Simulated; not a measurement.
The parent structure is AlN in the zinc blende structure (space group F-43m, No. 216; a = 4.3777 Å). Axes: x, y, z lie along the cube axes.

Calculations: PBEsol (plane waves to 420 eV, PAW, no spin-orbit coupling).

The change: every lattice vector is shortened by 1.12 %, atoms relaxed at fixed cell.

Q: Predict the stress tensor and what it implies for the stiffness.

A: Stress of the strained cell less that of the base (GPa, compression positive):
```
   7.23    0.00    0.00
   0.00    7.23    0.00
   0.00    0.00    7.23
```

Then B = −ΔP/(ΔV/V₀) with ΔV/V₀ = -0.0332 gives secant stiffness values (nonlinear terms included at this strain): B ≈ 217 GPa.

As a check, the harmonic strain energy −½ V₀ Δσ:ε is 7.9 meV/atom; the computed energy rise is 7.6 meV/atom.

No phonon test of stability was made. This is not the structure that AlN has at room temperature and ambient pressure.

The program is a first-principles code.
